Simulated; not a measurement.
A structure of (AgCl)11/(AgBr)3 rock salt (110) superlattice on AgBr off equilibrium:

```xyz
28
Lattice="4.1295 0.0000 0.0000 0.0000 5.8400 0.0000 0.0000 0.0000 27.3859" Properties=species:S:1:pos:R:3 pbc="T T T"
Ag     0.0000     0.0000     0.0000
Cl     0.0000     2.9200     0.0000
Ag     2.0648     2.9200     1.9265
Cl     2.0648     0.0000     1.9265
Ag     0.0000     0.0000     3.8530
Cl     0.0000     2.9200     3.8530
Ag     2.0648     2.9200     5.7795
Cl     2.0648     0.0000     5.7795
Ag     0.0000     0.0000     7.7061
Cl     0.0000     2.9200     7.7061
Ag     2.0648     2.9200     9.6326
Cl     2.0648     0.0000     9.6326
Ag     0.0000     0.0000    11.5591
Cl     0.0000     2.9200    11.5591
Ag     2.0648     2.9200    13.4856
Cl     2.0648     0.0000    13.4856
Ag     0.0000     0.0000    15.4121
Cl     0.0000     2.9200    15.4121
Ag     2.0648     2.9200    17.3386
Cl     2.0648     0.0000    17.3386
Ag     0.0000     0.0000    19.2651
Cl     0.0000     2.9200    19.2651
Ag     2.0648     2.9200    21.2608
Br     2.0648     0.0000    21.2608
Ag     0.0000     0.0000    23.3255
Br     0.0000     2.9200    23.3255
Ag     2.0648     2.9200    25.3903
Br     2.0648     0.0000    25.3903
```

Level of theory: PBE (plane waves to 420 eV, PAW). Scalar-relativistic, without spin–orbit coupling. Its k-point mesh 6×4×1, Fermi–Dirac width 0.01 eV.

What forces act on the atoms (eV/Å, in the order given), and what is the pressure?


```json
[
 {"atom": "Ag1", "Fx": "0.000", "Fy": "0.000", "Fz": "0.088"},
 {"atom": "Cl2", "Fx": "0.000", "Fy": "0.000", "Fz": "0.009"},
 {"atom": "Ag3", "Fx": "0.000", "Fy": "0.000", "Fz": "-0.016"},
 {"atom": "Cl4", "Fx": "0.000", "Fy": "0.000", "Fz": "0.020"},
 {"atom": "Ag5", "Fx": "0.000", "Fy": "0.000", "Fz": "0.005"},
 {"atom": "Cl6", "Fx": "0.000", "Fy": "0.000", "Fz": "0.001"},
 {"atom": "Ag7", "Fx": "0.000", "Fy": "0.000", "Fz": "0.000"},
 {"atom": "Cl8", "Fx": "0.000", "Fy": "0.000", "Fz": "-0.001"},
 {"atom": "Ag9", "Fx": "0.000", "Fy": "0.000", "Fz": "0.000"},
 {"atom": "Cl10", "Fx": "0.000", "Fy": "0.000", "Fz": "0.000"},
 {"atom": "Ag11", "Fx": "0.000", "Fy": "0.000", "Fz": "0.000"},
 {"atom": "Cl12", "Fx": "0.000", "Fy": "0.000", "Fz": "0.000"},
 {"atom": "Ag13", "Fx": "0.000", "Fy": "0.000", "Fz": "0.000"},
 {"atom": "Cl14", "Fx": "0.000", "Fy": "0.000", "Fz": "0.000"},
 {"atom": "Ag15", "Fx": "0.000", "Fy": "0.000", "Fz": "0.000"},
 {"atom": "Cl16", "Fx": "0.000", "Fy": "0.000", "Fz": "0.001"},
 {"atom": "Ag17", "Fx": "0.000", "Fy": "0.000", "Fz": "-0.005"},
 {"atom": "Cl18", "Fx": "0.000", "Fy": "0.000", "Fz": "-0.001"},
 {"atom": "Ag19", "Fx": "0.000", "Fy": "0.000", "Fz": "0.016"},
 {"atom": "Cl20", "Fx": "0.000", "Fy": "0.000", "Fz": "-0.020"},
 {"atom": "Ag21", "Fx": "0.000", "Fy": "0.000", "Fz": "-0.088"},
 {"atom": "Cl22", "Fx": "0.000", "Fy": "0.000", "Fz": "-0.009"},
 {"atom": "Ag23", "Fx": "0.000", "Fy": "0.000", "Fz": "-0.072"},
 {"atom": "Br24", "Fx": "0.000", "Fy": "0.000", "Fz": "0.001"},
 {"atom": "Ag25", "Fx": "0.000", "Fy": "0.000", "Fz": "0.000"},
 {"atom": "Br26", "Fx": "0.000", "Fy": "0.000", "Fz": "0.000"},
 {"atom": "Ag27", "Fx": "0.000", "Fy": "0.000", "Fz": "0.072"},
 {"atom": "Br28", "Fx": "0.000", "Fy": "0.000", "Fz": "-0.001"}
]
```

Pressure: -1.41 GPa.
